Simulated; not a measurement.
Hops of point defects in fcc Al, with barriers counted from the start of each hop (row 5 ends 0.03 eV above its start in PBE): PBE bands (plane waves to 420 eV, PAW, climbing-image NEB) beside r2SCAN single points (500 eV) at the PBE geometries. Static nuclei, no finite-size correction. The rows are a random draw from the bands that converged and passed our checks of state and shape. Saddle orders were checked for a part of the study's bands only and are not shown. Vacancies start on their lattice site; split forms were not set up. Spin-orbit coupling is left out.

```csv
Row,Defect,Route,Hop (Å),Cell and PBE mesh,r2SCAN k-points,PBE barrier x (eV),r2SCAN barrier y (eV)
1,"Ag-vacancy pair (Ag on Al, Al vacant), charge 0",Ag changes places with the vacancy (Ag-vacancy distance between ideal sites 2.86 Å throughout),2.67,"32 sites, 3×3×3 shifted",same mesh,0.41,0.44
2,"interstitial O, charge 0",O moves farthest,2.02,"32 sites, 3×3×3 shifted",same mesh,1.00,1.18
3,"Rh-vacancy pair (Rh on Al, Al vacant), charge 0",Rh changes places with the vacancy (Rh-vacancy distance between ideal sites 2.86 Å throughout),3.21,"32 sites, 3×3×3 shifted",same mesh,1.22,1.33
4,"Pt-vacancy pair (Pt on Al, Al vacant), charge 0",Pt changes places with the vacancy (Pt-vacancy distance between ideal sites 2.86 Å throughout),3.11,"32 sites, 3×3×3 shifted",same mesh,0.85,0.92
5,"Cu-vacancy pair (Cu on Al, Al vacant), charge 0",a nearby Al jumps into the vacancy (Cu-vacancy distance between ideal sites 2.86 → 4.95 Å),2.80,"32 sites, 4×4×4 shifted",same mesh,0.61,0.72
6,"Au-vacancy pair (Au on Al, Al vacant), charge 0",Au changes places with the vacancy (Au-vacancy distance between ideal sites 2.86 Å throughout),2.71,"32 sites, 3×3×3 shifted",same mesh,0.42,0.45
7,"Cu-vacancy pair (Cu on Al, Al vacant), charge 0",Cu changes places with the vacancy (Cu-vacancy distance between ideal sites 2.86 Å throughout),2.97,"32 sites, 4×4×4 shifted",same mesh,0.48,?
```

### Question
Fit a straight line y = a x + b to rows 1 to 6, predict row 7, and compare with the computed value.

### Answer
Means: x̄ = 0.752, ȳ = 0.840 eV. Sums: Sxx = 0.537, Sxy = 0.605 eV². So a = Sxy/Sxx = 1.127 and b = ȳ − a x̄ = -0.008 eV, with a scatter of 0.04 eV about the line. Row 7: 1.127 × 0.48 − 0.008 ≈ 0.53 eV. The computed r2SCAN value is 0.52 eV, -0.01 eV from the line, within the scatter. The line only summarises these rows of one host.
